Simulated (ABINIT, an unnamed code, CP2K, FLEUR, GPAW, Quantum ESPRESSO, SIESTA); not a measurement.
# CdSe (P6_3mc, 8 atoms in the cell) computed with different codes at matched settings

Self-consistent single point.

```
CdSe
1.0
    4.40678     0.00000     0.00000
   -2.20339     3.81638     0.00000
    0.00000     0.00000    14.42666
Cd Se
4 4
Direct
  0.00000   0.00000   0.00000
  0.00000   0.00000   0.50000
  0.66667   0.33333   0.75018
  0.33333   0.66667   0.25018
  0.00000   0.00000   0.81216
  0.00000   0.00000   0.31216
  0.66667   0.33333   0.56329
  0.33333   0.66667   0.06329
```

All programs got the same cell, k-point mesh and kind of occupations (in the unnamed code's words: kpoints.mp_grid.grid = 4 4 1; scf.occupations.method = fermi_dirac; scf.occupations.width = 0.1 eV); potentials, basis and cutoffs are each program's usual ones.

```csv
code,model,pressure (GPa),largest force (eV/Å),k-points,cutoff
CP2K,"PBE, GPW, TZVP-MOLOPT-SR-GTH basis, GTH-PBE potentials (GTH_POTENTIALS)",-0.30,0.084,10,grid 500 Ry
FLEUR,"PBE, all-electron FLAPW (FLEUR), scalar-relativistic valence",–,0.084,4,Kmax 4.2 1/bohr
unnamed code,"PBE, default PAW files",-0.76,0.082,4,420 eV
ABINIT,"PBE, PAW (JTH v2.0 PBE PAW)",-0.77,0.083,4,20 Ha
GPAW,"PBE, GPAW PAW datasets PBE (gpaw-data 1.0.1)",-0.92,0.083,4,600 eV
Quantum ESPRESSO,"PBE, GBRV 1.5 ultrasoft (PBE) pseudopotentials",-0.75,0.084,4,40 Ry
SIESTA,"GGA PBE, numerical atomic orbitals DZP, PseudoDojo PBE standard norm-conserving potentials (rewritten from UPF to PSML)",-1.96,–,11,grid 300 Ry
```

Size of the force on each atom (eV/Å): Sizes of forces hide their directions.

```
code                Cd1    Cd2    Cd3    Cd4    Se5    Se6    Se7    Se8
----------------  -----  -----  -----  -----  -----  -----  -----  -----
CP2K              0.016  0.016  0.005  0.005  0.084  0.084  0.064  0.064
FLEUR             0.014  0.014  0.006  0.006  0.084  0.084  0.064  0.064
unnamed           0.013  0.013  0.006  0.006  0.082  0.082  0.063  0.063
ABINIT            0.014  0.014  0.006  0.006  0.083  0.083  0.063  0.063
GPAW              0.014  0.014  0.006  0.006  0.083  0.083  0.063  0.063
Quantum ESPRESSO  0.015  0.015  0.006  0.006  0.084  0.084  0.063  0.063
```

A dash marks a value that a program does not give, or that is left out as unsure.

The spread over the programs that give each value: pressure within 1.66 GPa; largest force within 0.002 eV/Å.

The starting cell was generated: these elements placed on a structure prototype, without a prior relaxation; it need not be a known phase or ordering of this composition. Its lattice was rescaled by a random factor within 2.5 % of one.

Q: Why do the programs differ, and what cannot be compared?

A: Differences of this kind can come from the potentials, where these differ, and from what each basis and cutoff leave unconverged. The valence holds different numbers of electrons (CP2K 72, FLEUR 136, the unnamed code 144, ABINIT 72, GPAW 72, Quantum ESPRESSO 72, SIESTA 144). The zero of total energies and Fermi levels follows the potentials and each program's conventions, so they are not compared here. CP2K and SIESTA use small atom-centred bases, whose incompleteness enters pressures, forces and empty levels differently from a plane-wave cutoff. FLEUR treats all electrons, but the usual bases taken here (sphere radii, linearisation, local orbitals, empty states) were not tested for convergence, so the values are no reference for the others. The unnamed code's pressure is given at a fixed set of plane waves, as the other plane-wave codes print theirs; with its correction for the finite basis it is -0.73 GPa. The programs reduce the same mesh by symmetry to different extents, which changes the work and not the result. In the pressure, SIESTA (by 1.19) lies more than 1 GPa from the median of the plane-wave programs.

Keys are those of the unnamed code.
